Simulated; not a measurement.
Consider the surface energy of the W(100) slab, the mean of its two faces. Reaction: 13 W (bcc) → cell A.

Cell A: a slab of W (bcc, Im-3m) cut along (100), 13 atoms, square cell of 3.18 Å (10.1 Å²), symmetry P4/mmm within 0.02 Å, 18.8 Å thick under 16 Å of vacuum, in-plane vectors held at the crystal's; planes from bottom to top: W × 13; all atoms within 0.5 Å of the crystal's sites, in a cell too small to show a reconstruction; spin state with PBE: run without spin, k-point mesh 15×15×1.
```yaml
crystal:
  lattice:
    - [3.18384, 0.00000, 0.00000]
    - [0.00000, 3.18384, 0.00000]
    - [0.00000, 0.00000, 35.10301]
  atoms:
    - { symbol: W, position: [0.00000, 0.00000, 0.23251] }
    - { symbol: W, position: [0.50000, 0.50000, 0.27253] }
    - { symbol: W, position: [0.00000, 0.00000, 0.31914] }
    - { symbol: W, position: [0.50000, 0.50000, 0.36387] }
    - { symbol: W, position: [0.00000, 0.00000, 0.40938] }
    - { symbol: W, position: [0.50000, 0.50000, 0.45454] }
    - { symbol: W, position: [0.00000, 0.00000, 0.50000] }
    - { symbol: W, position: [0.50000, 0.50000, 0.54546] }
    - { symbol: W, position: [0.00000, 0.00000, 0.59062] }
    - { symbol: W, position: [0.50000, 0.50000, 0.63613] }
    - { symbol: W, position: [0.00000, 0.00000, 0.68086] }
    - { symbol: W, position: [0.50000, 0.50000, 0.72747] }
    - { symbol: W, position: [0.00000, 0.00000, 0.76749] }
```

Reference: W (bcc, Im-3m), 1 atom in the cell, the relaxed perfect crystal repeated, atoms not moved again; spin state with PBE: run without spin, k-point mesh 15×15×29 on the run's own vectors.

Computed with an electronic-structure code (plane waves, PAW), its PAW set soft_1, cutoff 420 eV, 500 eV for r2SCAN. The structures are at rest with PBE, within the held lattices; other levels are single points on them. Neutral cells; Fermi-Dirac smearing of at most 0.10 eV in the solids, energies taken to zero width. The lattices are those relaxed with PBE, so at other levels the solids can be strained, which adds to the spread. A dispersion term (D3(BJ), or D4 for r2SCAN) was computed beside these levels and is taken off wherever the name lacks it. No zero-point or thermal terms. The structures are the rest points that the relaxations reached, not proven lowest. Spin-orbit coupling is left out. No correction for cell size.

**Question.** Predict the value from r2SCAN.

**Answer.** 4.38 J/m², for 13 W (bcc) → cell A.

**Question.** How does the value move with the functional?

**Answer.** 
```json
[
 {"Method": "PBE", "value (J/m²)": "4.00", "less r2SCAN": "-0.38"}
]
```

The levels shown span 0.38 J/m², from PBE (4.00) to r2SCAN (4.38).

The program is a code for electronic structure.
